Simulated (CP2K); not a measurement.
A self-consistent single point of YCuO₂ (R-3m, 4 atoms in the cell) with CP2K.

Method of the run: PBEsol, GPW, DZVP-MOLOPT-SR-GTH basis, GTH-PBE potentials (GTH_POTENTIALS) (CP2K 2026.2).

```yaml
crystal:
  lattice:
    - [6.02786, 0.00000, 0.00000]
    - [4.99386, 3.37586, 0.00000]
    - [4.99386, 1.52958, 3.00945]
  atoms:
    - { symbol: Y, position: [0.50000, 0.50000, 0.50000] }
    - { symbol: Cu, position: [0.00000, 0.00000, 0.00000] }
    - { symbol: O, position: [0.10644, 0.10644, 0.10644] }
    - { symbol: O, position: [0.89356, 0.89356, 0.89356] }
```

Reference input (self-consistent single point, DFT LDA (Pade form), GPW, DZVP-MOLOPT-SR-GTH basis, GTH-PADE potentials (GTH_POTENTIALS)): CUTOFF = 600 Ry; REL_CUTOFF = 50 Ry; KPOINTS/SCHEME = MONKHORST-PACK 6 6 6; GAMMA_CENTERED = T; XC_FUNCTIONAL = PADE; Y/BASIS_SET = DZVP-MOLOPT-SR-GTH-q11; Y/POTENTIAL = GTH-PADE-q11; Cu/BASIS_SET = DZVP-MOLOPT-SR-GTH-q11; Cu/POTENTIAL = GTH-PADE-q11; O/BASIS_SET = DZVP-MOLOPT-SR-GTH-q6; O/POTENTIAL = GTH-PADE-q6; METHOD = GPW. This run's input differs from it in these lines:

```diff
@@ -40,3 +40,6 @@
     &XC
-      &XC_FUNCTIONAL PADE
+      &XC_FUNCTIONAL
+        &PBE
+          PARAMETRIZATION PBESOL
+        &END PBE
       &END XC_FUNCTIONAL
@@ -74,3 +77,3 @@
       BASIS_SET DZVP-MOLOPT-SR-GTH-q11
-      POTENTIAL GTH-PADE-q11
+      POTENTIAL GTH-PBE-q11
     &END KIND
@@ -78,3 +81,3 @@
       BASIS_SET DZVP-MOLOPT-SR-GTH-q11
-      POTENTIAL GTH-PADE-q11
+      POTENTIAL GTH-PBE-q11
     &END KIND
@@ -82,3 +85,3 @@
       BASIS_SET DZVP-MOLOPT-SR-GTH-q6
-      POTENTIAL GTH-PADE-q6
+      POTENTIAL GTH-PBE-q6
     &END KIND
```

The program printed (abridged):

```
 SCF WAVEFUNCTION OPTIMIZATION

  Step     Update method      Time    Convergence         Total energy    Change
     1 NoMix/Diag. 0.20E+00      -     1.68822212      -118.5415287871 -1.19E+02
     2 Broy./Diag. 0.20E+00      -     0.31709528      -117.0270001192  1.51E+00
     3 Broy./Diag. 0.20E+00      -     0.09248595      -116.6716727226  3.55E-01
     4 Broy./Diag. 0.20E+00      -     0.09218548      -117.8516573817 -1.18E+00
     5 Broy./Diag. 0.20E+00      -     0.03549024      -118.4133906872 -5.62E-01
     6 Broy./Diag. 0.20E+00      -     0.01954097      -118.2698577630  1.44E-01
   [... 6 lines left out ...]
    13 Broy./Diag. 0.20E+00      -     0.00018400      -118.4262723602  1.61E-03
    14 Broy./Diag. 0.20E+00      -     0.00001494      -118.4254589805  8.13E-04
    15 Broy./Diag. 0.20E+00      -     0.00002825      -118.4254374817  2.15E-05
    16 Broy./Diag. 0.20E+00      -     0.00000087      -118.4254007858  3.67E-05
  *** SCF run converged in    16 steps ***

  Overlap energy of the core charge distribution:               0.00000017383295
  Self energy of the core charge distribution:               -219.31512380511771
  Core Hamiltonian energy:                                     61.22225870371789
  Hartree energy:                                              59.30366090552285
  Exchange-correlation energy:                                -19.63619676375624

  Total energy:                                              -118.42540078580025

 ENERGY| Total FORCE_EVAL ( QS ) energy [hartree]           -118.425419958662303

 FORCES| Atomic forces [hartree/bohr]
 FORCES|   Atom     x               y               z               |f|
 FORCES|      1  2.13527351E-08  7.33907096E-09  1.70717246E-08   2.83062721E-08
   [... lines left out ...]

 STRESS| Analytical stress tensor [bar]
 STRESS|                        x                   y                   z
 STRESS|      x        1.85980115029E+03   4.15432567412E+03   2.54887230380E+03
 STRESS|      y        4.15432567412E+03  -1.04306088663E+04   7.80472982402E+02
 STRESS|      z        2.54887230380E+03   7.80472982402E+02  -1.12240282175E+04
 STRESS| 1/3 Trace                                            -6.59827864450E+03
```

The run converged in 16 iterations. Against the reference run the pressure goes from -5.50 to -0.66 GPa, the largest force goes from 0.228 to 0.377 eV/Å and the gap on the mesh goes from 2.679 to 2.632 eV.

The starting cell comes from a database of computed structures (which also holds hypothetical and non-ambient phases and stackings), without a prior relaxation at this level. Values carry the incompleteness of an atom-centred basis. The potentials were made for another functional than the one used.

Cost on one core of a shared machine: roughly 2 min.
